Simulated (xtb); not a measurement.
xtb 6.7.1, GFN2-xTB: Zr(NEt2)3(MeCp) (CC[N](CC)[Zr+]([N](CC)CC)[N](CC)CC.C[c-]1cccc1), 59 atoms. The geometry is a generated start, not checked to be a minimum at this level.

```json
{
 "method": "GFN2-xTB",
 "--acc": "1 (default)",
 "--etemp (K)": "300 (default)",
 "detailed input (--input)": "none: ANC optimiser, Lindh (1995) Hessian, microcycle=20, maxdispl=1.0, hlow=0.01 (default)",
 "basis_functions": "131",
 "valence_electrons": "128"
}
```

Charge 0 and multiplicity 1 are set for this test and not shown to be the ground state.

The structure is relaxed from this start with --opt LEVEL for the levels crude, sloppy, loose, lax, normal, tight, vtight, extreme, once each. Up to the end of the extreme run atoms move by at most 0.99 Å along an axis.

**Question.** What is the loosest level that ends within 5 meV of the extreme run, and how many cycles does it take?

**Answer.** tight: 64 cycles against 76, ending 0.072 meV above.

| level | cycles | energy above the extreme run (meV) | gradient norm (eV/Å) |
|---|---|---|---|
| crude | 1 | 44 | 0.12 |
| sloppy | 1 | 44 | 0.12 |
| loose | 1 | 44 | 0.12 |
| lax | 1 | 44 | 0.12 |
| normal | 22 | 21 | 0.018 |
| tight | 64 | 0.072 | 0.011 |
| vtight | 72 | under 0.01 | 0.0016 |
| extreme | 76 | — | 0.0017 |
